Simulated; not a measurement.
Starting geometry of a relaxation of a model of amorphous Ta₁₆O₄₂Ge, as a machine-learned potential (CHGNet) left it. It is a model cell: composition and starting density were chosen by hand, and all elements were melted together.

```
CELL_PARAMETERS angstrom
      9.41935     0.00000     0.00000
      0.00000     9.41935     0.00000
      0.00000     0.00000     9.41935
ATOMIC_POSITIONS crystal
  Ta 0.26797 0.55125 0.65666
  Ta 0.44092 0.70792 0.91137
  Ta 0.04272 0.36577 0.27548
  Ta 0.78478 0.09167 0.07960
  Ta 0.92494 0.34649 0.63606
  Ta 0.36158 0.61220 0.29514
  Ta 0.42136 0.07915 0.94636
  Ta 0.71900 0.84041 0.40006
  Ta 0.81517 0.81407 0.81356
  Ta 0.58952 0.16669 0.58561
  Ta 0.08642 0.88107 0.53671
  Ta 0.34087 0.00406 0.36451
  Ta 0.15666 0.28130 0.85885
  Ta 0.11723 0.08735 0.14575
  Ta 0.83669 0.46993 0.96796
  Ta 0.62238 0.55958 0.58661
  O  0.13905 0.95308 0.31663
  O  0.66280 0.64169 0.39790
  O  0.12250 0.29726 0.06880
  O  0.49830 0.13484 0.75892
  O  0.97047 0.97684 0.07036
  O  0.00233 0.41995 0.84158
  O  0.41818 0.28074 0.00807
  O  0.47075 0.45301 0.25495
  O  0.48998 0.58390 0.74261
  O  0.41027 0.57364 0.49982
  O  0.89261 0.66712 0.92430
  O  0.72713 0.74338 0.63950
  O  0.18037 0.53228 0.28630
  O  0.63321 0.97572 0.51955
  O  0.91736 0.37685 0.43292
  O  0.18020 0.22358 0.32075
  O  0.91492 0.47830 0.14726
  O  0.37924 0.89006 0.87254
  O  0.10278 0.45945 0.59667
  O  0.91300 0.84135 0.43177
  O  0.81342 0.26252 0.96242
  O  0.66696 0.23555 0.19587
  O  0.05227 0.19727 0.70683
  O  0.73066 0.93491 0.23042
  O  0.79252 0.99609 0.88384
  O  0.25080 0.00004 0.55403
  O  0.33061 0.03927 0.15543
  O  0.42388 0.81909 0.35218
  O  0.38708 0.68050 0.10330
  O  0.18227 0.71277 0.53719
  O  0.63432 0.48938 0.00832
  O  0.20079 0.09100 0.93136
  O  0.58633 0.03321 0.03396
  O  0.45746 0.15468 0.42565
  O  0.99141 0.87065 0.71108
  O  0.63042 0.76332 0.90902
  O  0.59176 0.36759 0.54036
  O  0.24543 0.64994 0.82573
  O  0.78857 0.19383 0.61745
  O  0.30324 0.36800 0.75801
  O  0.93637 0.18344 0.22108
  O  0.77817 0.47687 0.71012
  Ge 0.55227 0.35537 0.11652
```

The numbers are results of PBE, scalar-relativistic without spin-orbit coupling (plane waves to 420 eV, PAW), not measurements. Sampling: the zone centre alone; Fermi-Dirac width 0.02 eV; no spin polarisation. The cell may change its volume, not its shape.

Bonds are counted up to Ta-Ta 3.12 Å, Ta-O 2.62 Å, Ta-Ge 2.88 Å, O-O 1.58 Å, O-Ge 2.23 Å, Ge-Ge 2.81 Å. Two cations that share two anions don't count as bonded, nor two that share one unless they lie closer than Ta-Ta 3.04 Å, Ta-Ge 2.80 Å, Ge-Ge 2.57 Å.

Problem. What does the relaxation do?

Solution. The energy falls by 15 meV/atom in 29 steps, and the largest force component goes from 0.71 to 0.020 eV/Å. Self-consistency was reached. The volume changes by +6.8 %, to 892.5 Å³ (the energy change holds a step of up to some meV/atom where a fresh plane-wave basis is taken at the new cell). Stress components of up to 2.3 GPa stay. Mean coordination at one set of cut-offs (metal atoms count anions alone where O, N, F or Cl are present): Ta 5.69 to 5.56, O 2.26 to 2.21, Ge 4.00 to 4.00.

Problem. Which 12 atoms move most, and how (Å, apart from the cell's own change and a common shift)?

Solution. 
```tsv
atom	dx	dy	dz
O58	0.11	0.20	-0.74
O42	-0.44	0.06	-0.26
O31	0.36	-0.22	-0.10
O44	-0.43	0.01	-0.06
O17	-0.09	0.00	-0.42
O30	0.36	0.22	-0.03
O18	-0.24	0.30	0.08
O46	0.04	0.08	0.37
O50	-0.08	-0.31	0.17
Ta11	-0.14	-0.11	0.31
O53	-0.28	0.04	0.21
Ta3	0.25	-0.11	-0.14
```
